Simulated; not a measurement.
## Worked sum: reaction energy

Subject: the reaction energy. Reaction: B (R-3m) + 46 C (Pm-3n) → BC45 (P-4m2) + C (graphite). A negative value means that the right-hand side lies lower.

BC45 (P-4m2), 46 atoms in the cell; this is a structure built by hand that this text hasn't matched to a measured one. Conventional cell: a = b = 6.678 Å, c = 6.714 Å, α = β = γ = 90.00°.

C (Pm-3n), 46 atoms in the cell; this is a structure built by hand that this text hasn't matched to a measured one. Conventional cell: a = 6.6716 Å, b = 6.6716 Å, c = 6.6716 Å, α = 90.00°, β = 90.00°, γ = 90.00°.

Setting: static, neutral cells (PAW) whose structures rest at the PBE+D3(BJ) level. The program runs with its default PAW set. Other levels take these structures. The lattices are those relaxed with PBE+D3(BJ), so at other levels the solids can be strained. Larger cells are relaxed from a start prepared with the learned potential CHGNet, on a coarser mesh till forces fall under 0.03 eV/Å, which some starts already meet. A dispersion term (D3(BJ), or D4 for r2SCAN) was computed beside these levels and is taken off wherever the name lacks it.

Total energies of the cells in eV, at zero smearing width. They compare only within one column; the weights balance every element.

| cell | atoms | weight | r2SCAN |
|---|---|---|---|
| BC45 (P-4m2) | 46 | +12 | -11468.39346 |
| C (graphite) | 4 | +3 | -1006.66207 |
| B (R-3m) | 12 | −1 | -1878.62213 |
| C (Pm-3n) | 46 | −12 | -11565.13414 |

r2SCAN: 12 × (-11468.39346) + 3 × (-1006.66207) − (-1878.62213) − 12 × (-11565.13414) = 19.524 eV; dividing by 12 gives 1.63 eV.

What follows from the r2SCAN value: Per mole of the reaction as written, 1.627 eV × 96.485 = 157.0 kJ.
